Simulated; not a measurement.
NaF, element substitutions

The parent structure is NaF in the rock salt structure (space group Fm-3m, No. 225).

```cif
data_FNa
_chemical_formula_sum 'F1 Na1'
_space_group_name_H-M_alt 'P 1'
_space_group_IT_number 1
_cell_length_a 3.32451
_cell_length_b 3.32451
_cell_length_c 3.32451
_cell_angle_alpha 60.000
_cell_angle_beta 60.000
_cell_angle_gamma 60.000
loop_
_space_group_symop_operation_xyz
  'x, y, z'
loop_
_atom_site_label
_atom_site_type_symbol
_atom_site_fract_x
_atom_site_fract_y
_atom_site_fract_z
_atom_site_occupancy
F1 F 0.00000 0.00000 0.00000 1
Na1 Na 0.50000 0.50000 0.50000 1
```

Each row replaces one element on all its sites; cell and atoms are relaxed.

Method: Kohn–Sham DFT with the PBE functional, run with PAW and 420 eV plane waves, no spin-orbit coupling.

Candidates:
(a) F → I
(b) F → Cl
(c) Na → Li
(d) Na → H

Base values:

```
Quantity    Value
--------  -------
Band gap  6.09 eV
```

Task: Order them by band gap, highest first.

Result: (c) Na → Li (8.83 eV), (b) F → Cl (4.99 eV), (a) F → I (3.58 eV), (d) Na → H (2.80 eV)

Spin-orbit coupling, missing from the scalar runs, can matter with I. Stability against distortions was not tested. As relaxed here, HF is a hypothetical phase, not in the database extracts checked.
